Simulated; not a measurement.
Consider CsSnI₃ in the cubic perovskite structure (space group Pm-3m, No. 221; a = 6.031 Å). Axes: x, y, z lie along the cube axes.

Method: LDA (plane waves to 420 eV, PAW, without spin-orbit coupling).

Strains are applied to the cell and any free atomic positions relax.

One change was made to it. Results:

```tsv
quantity	base	after
energy relative to the base (free energy F)	0 meV/atom	+4.6 meV/atom
pressure (mean of the normal stresses, compression positive)	0.0 GPa	0.6 GPa
band gap	zero	zero
```

For scale, a uniaxial strain ε_zz = −1.20 % with the other cell strains held at zero raises the energy by 1.1 meV/atom.

Task: Which of these changes matches the shifts?
(A) uniaxial strain ε_zz = −3.00 %
(B) uniaxial strain ε_zz = −1.80 %
(C) uniaxial strain ε_zz = −2.40 %
(D) uniaxial strain ε_zz = −0.60 %
(E) uniaxial strain ε_zz = −1.20 %

Result: C, uniaxial strain ε_zz = −2.40 %. For comparison, the energy relative to the base in the other runs: uniaxial strain ε_zz = −0.60 % gives +0.3 meV/atom; uniaxial strain ε_zz = −1.80 % gives +2.5 meV/atom; uniaxial strain ε_zz = −1.20 % gives +1.1 meV/atom; uniaxial strain ε_zz = −3.00 % gives +7.3 meV/atom.

With I present, leaving out spin-orbit coupling can change the band edges. Stability against distortions was not tested. All final runs are without spin polarisation. Many cubic perovskites are stable only at high temperature; tilts and polar distortions were not tested. A zero or small gap of CsSnI3 can be the functional's error rather than a property of the material.

The program is a quantum-chemistry and plane-wave code.
